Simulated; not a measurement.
Base system: VSi₂ (space group P6_222, No. 180; a = 4.5307 Å, c = 6.3246 Å; weakly magnetic (sensitive to the mesh)).

Calculations: r2SCAN (plane waves to 500 eV, PAW, without spin-orbit coupling).

For the base:

The lattice parameter a is 4.531 Å and the c/a ratio is 1.396.

One thing is altered: full substitution Si → Mn; the structure is relaxed again, keeping P6_222 symmetry, which gives a hypothetical VMn₂.

Tabulated Pauling electronegativity and covalent radius: Si 1.90, 1.11 Å; Mn 1.55, 1.39 Å.

Q: Estimate the effect on the lattice parameter a and c/a ratio.

A: The lattice parameter a increases by about 0.20 Å, from 4.531 Å to 4.729 Å; the c/a ratio grows by 0.018 to 1.414.

The magnetic state is the one reached from the starting moments; the real material's order can differ, and small cells can't hold many antiferromagnetic ones. No phonon test of stability was made. Seeded moments were not kept: VMn₂ started ferromagnetic and ended ferrimagnetic (about 3.5 μB on Mn, −2.1 μB on V), and in the base the V moments fell below 0.1 μB in size.

The program is an electronic-structure code.
